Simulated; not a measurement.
Base system: Cu₃N (space group Pm-3m, No. 221; a = 3.7648 Å).

Structures relaxed with PBEsol (PAW; 420 eV plane waves; no spin-orbit coupling), earlier PAW set.

Base:

Simulated powder pattern, Cu Kα1, λ = 1.54056 Å (kinematic, ideal powder, no thermal factors, no anomalous dispersion; the 8 strongest lines at most, above 2 %, up to 2θ = 90°):

```json
[
 {"2θ (°)": "23.61", "I/Imax (%)": "64", "hkl": "(100)"},
 {"2θ (°)": "33.64", "I/Imax (%)": "22", "hkl": "(110)"},
 {"2θ (°)": "41.51", "I/Imax (%)": "100", "hkl": "(111)"},
 {"2θ (°)": "48.31", "I/Imax (%)": "60", "hkl": "(200)"},
 {"2θ (°)": "54.45", "I/Imax (%)": "22", "hkl": "(210)"},
 {"2θ (°)": "70.72", "I/Imax (%)": "34", "hkl": "(220)"},
 {"2θ (°)": "75.73", "I/Imax (%)": "9.1", "hkl": "(221)"},
 {"2θ (°)": "85.47", "I/Imax (%)": "32", "hkl": "(311)"}
]
```

The change: every N is replaced by F, then cell and atoms are relaxed.

### Question
How do the reflections move or split?

### Answer

Simulated powder pattern, Cu Kα1, λ = 1.54056 Å (kinematic, ideal powder, no thermal factors, no anomalous dispersion; the 8 strongest lines at most, above 2 %, up to 2θ = 90°):

```csv
2θ (°),I/Imax (%),hkl
21.59,74,(100)
30.71,18,(110)
37.85,100,(111)
43.99,70,(200)
49.51,29,(210)
63.97,41,(220)
76.79,33,(311)
80.89,13,(222)
```

The indices refer to each structure's own conventional cell; one index is shown for lines that coincide.

Whether these cells are dynamically stable was not tested. As relaxed here, Cu3F is a hypothetical phase, not in the database extracts checked. No Hubbard U is applied and the magnetic state is the run's own (Cu3F not spin-polarised); small cells can't hold the antiferromagnetic order that many such compounds have, so gaps and moments can be off. All final runs are without spin polarisation.
